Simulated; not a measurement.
Given:

```yaml
crystal:
  lattice:
    - [0.00000, 5.77483, 5.77483]
    - [5.77483, 0.00000, 5.77483]
    - [5.77483, 5.77483, 0.00000]
  atoms:
    - { symbol: Cs, position: [0.25000, 0.25000, 0.25000] }
    - { symbol: Cs, position: [0.75000, 0.75000, 0.75000] }
    - { symbol: Sn, position: [0.00000, 0.00000, 0.00000] }
    - { symbol: I, position: [0.24861, 0.75139, 0.75139] }
    - { symbol: I, position: [0.75139, 0.24861, 0.24861] }
    - { symbol: I, position: [0.75139, 0.24861, 0.75139] }
    - { symbol: I, position: [0.24861, 0.75139, 0.24861] }
    - { symbol: I, position: [0.75139, 0.75139, 0.24861] }
    - { symbol: I, position: [0.24861, 0.24861, 0.75139] }
```

All values below come from PBEsol, rigid bands (plane waves, PAW, scalar-relativistic). How the cell was made: cell and atoms relaxed with PBEsol.

### Question
Is this a good metal at this level?

### Answer
No. No gap shows, but r2SCAN opens one on the same cell, so the missing gap may be the functional's error (that test had no spin-orbit coupling). N(E_F) = 0.41 states/eV a cell at 300 K and the Drude plasma energy along the best axis is 0.40 eV, several times under that of a simple or noble metal.

Spin-orbit coupling is left out; it can open or close a small gap.

Formula and space group known from diffraction (Crystallography Open Database), not checked to be the room-temperature form: Cs2SnI6 (Fm-3m).
